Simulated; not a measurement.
Related cells compared by their size of the site moment on Mn.

Cell A: a supercell of 72 sites of SiC (4H, P6₃mc) with Mn on a Si site (4 C at 1.95 Å); an odd number of electrons, k-point mesh 3×3×2.
```yaml
crystal:
  lattice:
    - [9.28236, 0.00000, 0.00000]
    - [-4.64118, 8.03876, 0.00000]
    - [0.00000, 0.00000, 10.12934]
  atoms:
    - { symbol: Si, position: [0.22198, 0.11062, 0.93800] }
    - { symbol: Si, position: [0.11041, 0.22236, 0.43724] }
    - { symbol: Si, position: [0.99999, 0.00001, 0.68780] }
    - { symbol: Si, position: [0.00001, 0.99999, 0.18779] }
    - { symbol: C, position: [0.22190, 0.11047, 0.75030] }
    - { symbol: C, position: [0.11074, 0.22192, 0.24955] }
    - { symbol: C, position: [0.99998, 0.00002, 0.50032] }
    - { symbol: C, position: [0.99996, 0.00004, 0.00052] }
    - { symbol: Si, position: [0.22208, 0.44437, 0.93817] }
    - { symbol: Si, position: [0.11041, 0.55472, 0.43724] }
    - { symbol: Si, position: [0.99992, 0.33329, 0.68787] }
    - { symbol: Si, position: [0.99987, 0.33327, 0.18772] }
    - { symbol: C, position: [0.22199, 0.44433, 0.75019] }
    - { symbol: C, position: [0.11074, 0.55549, 0.24955] }
    - { symbol: C, position: [0.99962, 0.33315, 0.50042] }
    - { symbol: C, position: [0.99985, 0.33326, 0.00039] }
    - { symbol: Si, position: [0.22198, 0.77802, 0.93800] }
    - { symbol: Si, position: [0.11111, 0.88889, 0.43762] }
    - { symbol: Si, position: [0.99999, 0.66664, 0.68780] }
    - { symbol: Si, position: [0.00001, 0.66669, 0.18779] }
    - { symbol: C, position: [0.22190, 0.77810, 0.75030] }
    - { symbol: C, position: [0.11111, 0.88889, 0.24957] }
    - { symbol: C, position: [0.99998, 0.66662, 0.50032] }
    - { symbol: C, position: [0.99996, 0.66658, 0.00052] }
    - { symbol: Si, position: [0.55553, 0.11110, 0.93777] }
    - { symbol: Si, position: [0.44528, 0.22236, 0.43724] }
    - { symbol: Si, position: [0.33336, 0.00001, 0.68780] }
    - { symbol: Si, position: [0.33331, 0.99999, 0.18779] }
    - { symbol: C, position: [0.55554, 0.11110, 0.74975] }
    - { symbol: C, position: [0.44451, 0.22192, 0.24955] }
    - { symbol: C, position: [0.33338, 0.00002, 0.50032] }
    - { symbol: C, position: [0.33342, 0.00004, 0.00052] }
    - { symbol: Si, position: [0.55563, 0.44437, 0.93817] }
    - { symbol: Mn, position: [0.44444, 0.55556, 0.43888] }
    - { symbol: Si, position: [0.33341, 0.33349, 0.68892] }
    - { symbol: Si, position: [0.33280, 0.33227, 0.18809] }
    - { symbol: C, position: [0.55567, 0.44433, 0.75019] }
    - { symbol: C, position: [0.44444, 0.55556, 0.24535] }
    - { symbol: C, position: [0.32966, 0.32599, 0.50220] }
    - { symbol: C, position: [0.33315, 0.33296, 0.00025] }
    - { symbol: Si, position: [0.55563, 0.77792, 0.93817] }
    - { symbol: Si, position: [0.44528, 0.88959, 0.43724] }
    - { symbol: Si, position: [0.33341, 0.66659, 0.68892] }
    - { symbol: Si, position: [0.33280, 0.66720, 0.18809] }
    - { symbol: C, position: [0.55567, 0.77801, 0.75019] }
    - { symbol: C, position: [0.44451, 0.88926, 0.24955] }
    - { symbol: C, position: [0.32966, 0.67034, 0.50220] }
    - { symbol: C, position: [0.33315, 0.66685, 0.00025] }
    - { symbol: Si, position: [0.88890, 0.11110, 0.93777] }
    - { symbol: Si, position: [0.77778, 0.22222, 0.43789] }
    - { symbol: Si, position: [0.66671, 0.00008, 0.68787] }
    - { symbol: Si, position: [0.66673, 0.00013, 0.18772] }
    - { symbol: C, position: [0.88890, 0.11110, 0.74975] }
    - { symbol: C, position: [0.77778, 0.22222, 0.24982] }
    - { symbol: C, position: [0.66685, 0.00038, 0.50042] }
    - { symbol: C, position: [0.66674, 0.00015, 0.00039] }
    - { symbol: Si, position: [0.88890, 0.44447, 0.93777] }
    - { symbol: Si, position: [0.77764, 0.55472, 0.43724] }
    - { symbol: Si, position: [0.66671, 0.33329, 0.68787] }
    - { symbol: Si, position: [0.66673, 0.33327, 0.18772] }
    - { symbol: C, position: [0.88890, 0.44446, 0.74975] }
    - { symbol: C, position: [0.77808, 0.55549, 0.24955] }
    - { symbol: C, position: [0.66685, 0.33315, 0.50042] }
    - { symbol: C, position: [0.66674, 0.33326, 0.00039] }
    - { symbol: Si, position: [0.88938, 0.77802, 0.93800] }
    - { symbol: Si, position: [0.77764, 0.88959, 0.43724] }
    - { symbol: Si, position: [0.66651, 0.66659, 0.68892] }
    - { symbol: Si, position: [0.66773, 0.66720, 0.18809] }
    - { symbol: C, position: [0.88953, 0.77810, 0.75030] }
    - { symbol: C, position: [0.77808, 0.88926, 0.24955] }
    - { symbol: C, position: [0.67401, 0.67034, 0.50220] }
    - { symbol: C, position: [0.66704, 0.66685, 0.00025] }
```

Cell B: a supercell of 72 sites of SiC (4H, P6₃mc) with Mn off the lattice sites (3 C at 1.97 Å and 6 Si at 2.23–2.36 Å); an odd number of electrons, k-point mesh 3×3×2.
```xyz
73
Lattice="9.2824 0.0000 0.0000 -4.6412 8.0388 0.0000 0.0000 0.0000 10.1293" Properties=species:S:1:pos:R:3 pbc="T T T"
Si     1.5466     0.8809     9.5065
Si    -0.0018     1.7851     4.4461
Si     0.0001    -0.0001     6.9751
Si     0.0078    -0.0046     1.9172
C      1.5467     0.8868     7.6084
C     -0.0176     1.7760     2.5424
C      0.0008    -0.0005     5.0766
C      0.0009    -0.0006     0.0186
Si    -0.0107     3.5783     9.5065
Si    -1.5470     4.4667     4.4469
Si    -1.5470     2.6794     6.9751
Si    -1.5470     2.6884     1.9172
C     -0.0055     3.5754     7.6084
C     -1.5469     4.4727     2.5452
C     -1.5470     2.6802     5.0766
C     -1.5470     2.6803     0.0186
Si    -1.5470     6.2522     9.5140
Si    -3.0932     7.1450     4.4469
Si    -3.0835     5.3651     7.0032
Si    -3.0748     5.3701     1.9068
C     -1.5470     6.2522     7.6298
C     -3.0880     7.1420     2.5452
C     -3.0625     5.3772     5.1184
C     -3.0896     5.3616     0.0116
Si     4.6418     0.8809     9.5065
Si     3.0942     1.7160     4.5141
Si     3.0942    -0.0124     7.0032
Si     3.0942    -0.0223     1.9068
C      4.6417     0.8868     7.6084
C      3.0942     1.6727     2.5551
C     -1.5470     8.0022     5.1184
C      3.0942    -0.0053     0.0116
Si     3.0942     3.5726     9.5236
Si     1.4863     4.5010     4.5141
Si     1.5430     2.6770     6.9959
Si     1.4785     2.6397     1.8448
C      3.0942     3.5726     7.6133
C      1.4489     4.5226     2.5551
C      1.5301     2.6696     5.0996
C      1.5370     2.6736    -0.0162
Si     1.5369     6.2588     9.5065
Si    -0.0007     7.1450     4.4469
Si    -0.0105     5.3651     7.0032
Si    -0.0191     5.3701     1.9068
C      1.5420     6.2557     7.6084
C     -0.0059     7.1420     2.5452
C     -0.0314     5.3772     5.1184
C     -0.0043     5.3616     0.0116
Si     7.7354     0.8930     9.5128
Si     6.1903     1.7851     4.4461
Si     6.1884    -0.0001     6.9751
Si     6.1806    -0.0046     1.9172
C      7.7354     0.8930     7.6053
C      6.2060     1.7760     2.5424
C      6.1877    -0.0005     5.0766
C      6.1876    -0.0006     0.0186
Si     6.1992     3.5783     9.5065
Si     4.7021     4.5009     4.5141
Si     4.6455     2.6770     6.9960
Si     4.7100     2.6398     1.8449
C      6.1939     3.5754     7.6084
C      4.7396     4.5226     2.5551
C      4.6584     2.6696     5.0996
C      4.6514     2.6736    -0.0162
Si     4.6516     6.2588     9.5065
Si     3.0942     7.1476     4.4461
Si     3.0942     5.3638     6.9959
Si     3.0942     5.4384     1.8448
C      4.6465     6.2557     7.6084
C      3.0942     7.1659     2.5424
C      3.0942     5.3787     5.0996
C      3.0942     5.3707    -0.0162
Mn     3.0943     3.5726     3.0590
```

All numbers come from an electronic-structure code, plane waves with PAW, the program's default PAW set, cutoff 420 eV, 500 eV for r2SCAN. The structures are at rest with PBE, within the held lattices; other levels are single points on them. HSE06 runs on coarser k-point meshes. Some cells are metallic or hold partly filled levels, where a hybrid on a coarse mesh is less sure. Neutral cells; Fermi-Dirac smearing of at most 0.05 eV in the solids, energies taken to zero width. The lattices are those relaxed with PBE, so at other levels the solids can be strained, which adds to the spread. Larger cells are relaxed from a start prepared with the learned potential CHGNet, on a coarser mesh till forces fall under 0.03 eV/Å, which some starts already meet. The structures are the rest points that the relaxations reached, not proven lowest. No search over spin orders was made beyond those shown. Values are for these cell sizes. A dispersion term ran beside these levels; it doesn't touch the electrons. Spin density integrated in a sphere around each atom; mean over the atoms, with the range where they differ.

Q: Predict the size of the site moment on Mn (μB) of each cell with r2SCAN.

A: 
```csv
system,r2SCAN
A,2.61
B,2.04
```

With r2SCAN the value of A exceeds that of B by 0.57 μB.

Q: And at the other levels?

A: 
| cell | PBE | HSE06 |
|---|---|---|
| A | 2.33 | 2.96 |
| B | 1.82 | 2.34 |

With PBE the value of A exceeds that of B by 0.51 μB. With HSE06 the value of A exceeds that of B by 0.62 μB.
